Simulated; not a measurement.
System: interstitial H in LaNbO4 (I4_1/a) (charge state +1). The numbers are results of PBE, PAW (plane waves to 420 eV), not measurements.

Settings: 96 host sites, the relaxed PBE lattice, the Γ point alone, smearing 0.01 eV, spin-restricted, no image-charge correction. No zero-point or tunnelling terms. Spin-orbit coupling is left out. The charge state is imposed; whether it is stable for some Fermi level was not computed. Sites that were not tried may lie lower.

Barriers: single points on a 2×2×2 k-point mesh shifted by half a step at the bands' geometries.

Relaxed starting cell (atoms counted from 1):

```yaml
crystal:
  lattice:
    - [10.86506, 0.00000, 0.00000]
    - [0.00000, 10.86506, 0.00000]
    - [0.00000, 0.00000, 11.73774]
  atoms:
    - { symbol: La, position: [0.99343, 0.00229, 0.00210] }
    - { symbol: La, position: [0.00141, 0.50162, 0.00134] }
    - { symbol: La, position: [0.49785, 0.99858, 0.00036] }
    - { symbol: La, position: [0.50171, 0.49863, 0.00214] }
    - { symbol: La, position: [0.99937, 0.25230, 0.25083] }
    - { symbol: La, position: [0.99712, 0.75156, 0.25077] }
    - { symbol: La, position: [0.49929, 0.24921, 0.24985] }
    - { symbol: La, position: [0.50208, 0.74876, 0.25047] }
    - { symbol: Nb, position: [0.24738, 0.24744, 0.99958] }
    - { symbol: Nb, position: [0.25439, 0.75311, 0.01820] }
    - { symbol: Nb, position: [0.74853, 0.25048, 0.99842] }
    - { symbol: Nb, position: [0.74860, 0.75148, 0.00106] }
    - { symbol: Nb, position: [0.24615, 0.99825, 0.24577] }
    - { symbol: Nb, position: [0.25186, 0.50004, 0.24922] }
    - { symbol: Nb, position: [0.74819, 0.00275, 0.25120] }
    - { symbol: Nb, position: [0.75137, 0.50111, 0.25284] }
    - { symbol: O, position: [0.07680, 0.12471, 0.41678] }
    - { symbol: O, position: [0.08083, 0.62082, 0.41365] }
    - { symbol: O, position: [0.57817, 0.12474, 0.41492] }
    - { symbol: O, position: [0.57941, 0.62205, 0.41322] }
    - { symbol: O, position: [0.12235, 0.08203, 0.16539] }
    - { symbol: O, position: [0.13316, 0.58504, 0.16238] }
    - { symbol: O, position: [0.62417, 0.07829, 0.16522] }
    - { symbol: O, position: [0.63133, 0.57917, 0.16470] }
    - { symbol: O, position: [0.42089, 0.37433, 0.41572] }
    - { symbol: O, position: [0.42113, 0.87498, 0.41387] }
    - { symbol: O, position: [0.92001, 0.38630, 0.41999] }
    - { symbol: O, position: [0.91742, 0.88084, 0.41283] }
    - { symbol: O, position: [0.37362, 0.41802, 0.16548] }
    - { symbol: O, position: [0.36411, 0.91060, 0.15878] }
    - { symbol: O, position: [0.87645, 0.42513, 0.16781] }
    - { symbol: O, position: [0.86917, 0.92236, 0.16530] }
    - { symbol: O, position: [0.17090, 0.37724, 0.33263] }
    - { symbol: O, position: [0.16895, 0.87839, 0.33475] }
    - { symbol: O, position: [0.67122, 0.37730, 0.33561] }
    - { symbol: O, position: [0.66806, 0.88078, 0.33684] }
    - { symbol: O, position: [0.36831, 0.16663, 0.08585] }
    - { symbol: O, position: [0.37974, 0.66414, 0.09206] }
    - { symbol: O, position: [0.87061, 0.17186, 0.08483] }
    - { symbol: O, position: [0.87612, 0.67393, 0.08205] }
    - { symbol: O, position: [0.32889, 0.11684, 0.33251] }
    - { symbol: O, position: [0.33145, 0.61958, 0.33755] }
    - { symbol: O, position: [0.82750, 0.12694, 0.33446] }
    - { symbol: O, position: [0.82778, 0.62641, 0.33756] }
    - { symbol: O, position: [0.12596, 0.33034, 0.08368] }
    - { symbol: O, position: [0.12213, 0.83598, 0.08930] }
    - { symbol: O, position: [0.62785, 0.32845, 0.08582] }
    - { symbol: O, position: [0.62464, 0.82876, 0.08610] }
    - { symbol: La, position: [0.24991, 0.24805, 0.49853] }
    - { symbol: La, position: [0.25283, 0.75025, 0.49764] }
    - { symbol: La, position: [0.74952, 0.25120, 0.50052] }
    - { symbol: La, position: [0.74358, 0.75414, 0.49719] }
    - { symbol: La, position: [0.24873, 0.99910, 0.74736] }
    - { symbol: La, position: [0.25511, 0.49858, 0.75110] }
    - { symbol: La, position: [0.74560, 0.00212, 0.75037] }
    - { symbol: La, position: [0.74373, 0.49676, 0.75171] }
    - { symbol: Nb, position: [0.99688, 0.00129, 0.50044] }
    - { symbol: Nb, position: [0.00498, 0.50323, 0.50482] }
    - { symbol: Nb, position: [0.49770, 0.00078, 0.49725] }
    - { symbol: Nb, position: [0.50019, 0.49904, 0.49818] }
    - { symbol: Nb, position: [0.99988, 0.25164, 0.75038] }
    - { symbol: Nb, position: [0.98181, 0.72725, 0.71946] }
    - { symbol: Nb, position: [0.49802, 0.24810, 0.75331] }
    - { symbol: Nb, position: [0.49885, 0.74815, 0.74934] }
    - { symbol: O, position: [0.32941, 0.36934, 0.91522] }
    - { symbol: O, position: [0.32077, 0.87044, 0.92012] }
    - { symbol: O, position: [0.82923, 0.37428, 0.91565] }
    - { symbol: O, position: [0.82341, 0.87671, 0.91641] }
    - { symbol: O, position: [0.37765, 0.32754, 0.66646] }
    - { symbol: O, position: [0.37189, 0.82581, 0.66753] }
    - { symbol: O, position: [0.88032, 0.33578, 0.66418] }
    - { symbol: O, position: [0.86870, 0.83689, 0.65708] }
    - { symbol: O, position: [0.16726, 0.12445, 0.91466] }
    - { symbol: O, position: [0.17287, 0.64248, 0.92083] }
    - { symbol: O, position: [0.66700, 0.12827, 0.91399] }
    - { symbol: O, position: [0.67222, 0.62760, 0.91534] }
    - { symbol: O, position: [0.12213, 0.17071, 0.66616] }
    - { symbol: O, position: [0.12542, 0.66073, 0.65605] }
    - { symbol: O, position: [0.62077, 0.17329, 0.66591] }
    - { symbol: O, position: [0.62430, 0.67259, 0.66473] }
    - { symbol: O, position: [0.41755, 0.12297, 0.83476] }
    - { symbol: O, position: [0.42435, 0.62281, 0.83432] }
    - { symbol: O, position: [0.91871, 0.12883, 0.83469] }
    - { symbol: O, position: [0.91887, 0.62427, 0.82884] }
    - { symbol: O, position: [0.12773, 0.41857, 0.58292] }
    - { symbol: O, position: [0.11795, 0.91785, 0.58470] }
    - { symbol: O, position: [0.62521, 0.42352, 0.58359] }
    - { symbol: O, position: [0.61762, 0.92294, 0.58553] }
    - { symbol: O, position: [0.08034, 0.37457, 0.83475] }
    - { symbol: O, position: [0.07068, 0.85142, 0.82226] }
    - { symbol: O, position: [0.57887, 0.37142, 0.83738] }
    - { symbol: O, position: [0.57373, 0.87237, 0.83529] }
    - { symbol: O, position: [0.37353, 0.07646, 0.58365] }
    - { symbol: O, position: [0.38007, 0.57816, 0.58564] }
    - { symbol: O, position: [0.87539, 0.08273, 0.58585] }
    - { symbol: O, position: [0.89076, 0.59885, 0.59716] }
    - { symbol: H, position: [0.11618, 0.78580, 0.86387] }
```
Cell charge +1.

End state 1 differs by these moves (Å; atoms that move under 0.08 Å are left out):

```csv
atom,element,Δx,Δy,Δz
1,La,0.05,0.05,-0.07
2,La,-0.03,-0.09,-0.01
6,La,0.00,-0.06,0.07
10,Nb,0.17,-0.19,-0.45
13,Nb,0.05,-0.01,0.08
17,O,0.04,-0.07,-0.05
21,O,0.05,-0.14,-0.02
22,O,-0.09,-0.12,0.07
27,O,-0.02,-0.09,-0.06
30,O,0.04,0.07,0.05
34,O,0.01,-0.09,-0.03
38,O,-0.04,0.04,-0.09
40,O,0.07,0.02,-0.03
46,O,-0.04,-0.29,-0.30
54,La,-0.10,-0.03,-0.04
58,Nb,-0.09,-0.05,-0.03
62,Nb,0.17,0.24,0.31
64,Nb,-0.04,0.07,0.07
66,O,0.11,0.07,-0.10
72,O,0.05,-0.07,0.08
74,O,-0.06,-0.25,-0.11
78,O,-0.05,0.08,0.08
80,O,-0.11,-0.01,0.08
81,O,0.02,0.08,0.02
82,O,-0.24,0.23,0.20
84,O,0.01,0.05,0.07
85,O,-0.10,-0.02,0.05
90,O,0.06,0.22,0.10
91,O,-0.04,0.07,-0.04
92,O,0.04,0.07,-0.02
96,O,-0.18,-0.19,-0.13
97,H,-0.71,-0.29,1.98
```

What is the computed forward and backward barriers to end state 1 (PBE, PAW)?

forward 0.43 eV, backward 0.38 eV; at the saddle point atom 97 has neighbours O at 1.22, O at 1.24 Å. The saddle point's order was not checked.
